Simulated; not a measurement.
Base system: KTaO$_{3}$ in the cubic perovskite structure (space group Pm-3m, No. 221; a = 3.985 Å). Axes: x, y, z lie along the cube axes.

Calculations: plane-wave PAW DFT at the PBEsol level (unnamed code 420 eV), no spin-orbit coupling.

Before the change:

The band gap comes out as 2.14 eV.

Now apply this change: biaxial strain +0.50 %, plane normal [111], relaxed out of plane (Cartesian); in-plane vectors clamped, the third vector and the atoms free.

Question: What happens to the band gap?

Answer: The band gap shrinks by 0.04 eV to 2.10 eV.

Question: Estimate the effect on the electron mass.

Answer: The electron mass comes out as 0.45 mₑ along k, 0.36 mₑ across (at Γ).

Spin-orbit coupling, missing from the scalar runs, can matter with Ta. Effective masses come from finite differences of ±0.01 Å⁻¹. Along k means along the line from Γ to the band edge. No phonon test of stability was made.
